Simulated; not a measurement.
The parent structure is Sb (space group R-3m, No. 166; a = 4.3197 Å, c = 11.0234 Å (hexagonal axes); relaxed with 0.1 eV smearing). Axes: x lies along a and z along c of the hexagonal cell.

Calculations: PBE-D3(BJ) (PAW, no SOC).

Before the change:

| Item | Result |
|---|---|
| Shortest interatomic distance | 2.934 Å |

The change: the cell is compressed by 4.17 % along x with no lateral relaxation; the atoms relax in the strained cell.

**Question.** What happens to the largest internal atomic displacement, stress and shortest interatomic distance?

**Answer.** The largest internal atomic displacement is 0.031 Å; the stress (xx, yy, zz, yz, xz, xy; compression positive) comes out as (4.1, 1.0, 1.5, -1.2, 0.0, 0.0) GPa; the shortest interatomic distance shrinks by 0.023 Å (2.934 Å → 2.911 Å).

Whether these cells are dynamically stable was not tested.
